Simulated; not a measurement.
## The (100) surface of alpha tin, unpaired: 0 pairs of surface atoms bonded on the top face, two H on each top atom (bottom of the slab: surface atoms bonded in pairs, one H on each, free)

Method: r2SCAN, at the PBE geometry (plane waves to 500 eV, PAW).

Model: 22-atom slab (16 Sn, 6 H), 3x6x1 mesh, Fermi-Dirac 0.025 eV, dipole correction, single point; no symmetry held, on the structure that PBE left; no spin, no spin-orbit, no U. It is one candidate, not shown to be the stable structure of the face.

The gap of the slab on its k-mesh is 0.63 eV and the highest filled level below the top vacuum level comes out as 4.90 eV. The cost comes out as very roughly 5 core-minutes.
